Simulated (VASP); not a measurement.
## BAs: transverse stress against strain

BAs (zinc blende, F-43m, 13.332 Å³/atom and stress up to 0.01 GPa in the relaxed cell, cube axes along x, y and z) under a strain ε along a cube axis (axis z), the other axes held. LDA in VASP (plane waves, PAW), 600 eV, 12×12×12 Γ-centred mesh, Gaussian smearing 0.05 eV; ions are relaxed, or left where forces stay under 0.02 eV/Å, within the symmetry of each cell. Stress is positive for a compressed cell.

Here s stands for strain and y for stress xx.

```
strain (%)  stress xx (GPa)
----------  ---------------
-3.00                     ?
-1.50                  1.23
-1.00                  0.80
-0.50                  0.38
0.00                  -0.01
0.50                  -0.39
1.00                  -0.74
1.50                  -1.08
```

The 7 complete rows are fitted with a straight line, y against s. Means: s 0, y 0.027. About the means, the sum of products is -5.3900 and the sum of squares of s is 7.0000; the slope is their ratio. Least squares gives y = 0.027 - 0.7700·s. Residuals (row less fit): 0.048, 0.003, -0.032, -0.037, -0.032, 0.003, 0.048; standard error 0.040 (degrees of freedom: 5). The slope gives the elastic constant C12 = 77 ± 2 GPa (± standard error of the fit, which holds the terms cut off).

Problem. Predict the withheld y at s = -3.00 from the fit, and compare with the calculation.

Solution. y = 0.027 - 0.7700 × (-3.0) = 2.337 GPa. The calculation gives 2.66 GPa, 0.323 GPa above the prediction (8.6 % of the range of y in the table). The row lies outside the fitted rows, so this is an extrapolation. From the scatter of the fitted rows alone, a prediction at this place has a standard error of 0.063 GPa, so the miss is 5.1 times that.

A polynomial of degree 2 through the 12 other runs of the series gives 2.65 there, so most of the miss is curvature that the fit leaves out. Rows are the converged runs of the series near zero and its far end, less any whose ions stayed unrelaxed beside relaxed ones; series whose fitted rows scatter by over a few per cent of the range, as at a crossing or softening among them, aren't shown in this form. Most that stay on the fit to the last digits aren't either.
